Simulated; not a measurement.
Cubic perovskite RbMnF₃ was calculated with rVV10 (plane waves, PAW).

Run with plane-wave cutoff 520 eV, 8×8×8 k mesh, Fermi–Dirac smearing 0.01 eV, spin-polarised start, scalar-relativistic PAW data made under PBE.

Computed at the level's own relaxed cell.

**Question.** What does this level give for the band gap, pressure derivative B′ of the bulk modulus, Γ–Γ gap and smallest direct gap on the k points sampled?

**Answer.** 
- band gap: 1.30 eV
- pressure derivative B′ of the bulk modulus: 4.7
- Γ–Γ gap: 3.23 eV
- smallest direct gap on the k points sampled: 1.96 eV

Note: the run is ferromagnetic (5 μB per formula unit), the only order that the five-atom cell allows with one Mn, whereas real RbMnF₃ is a G-type antiferromagnet, so the gaps are those of the ferromagnetic state; the relaxation could not lower the start's symmetry, so the cell can be a saddle point above a distorted one.

Spin–orbit coupling is not included.

Cost on a shared machine: very roughly 4 core-minutes.

The program is a code for electronic structure.
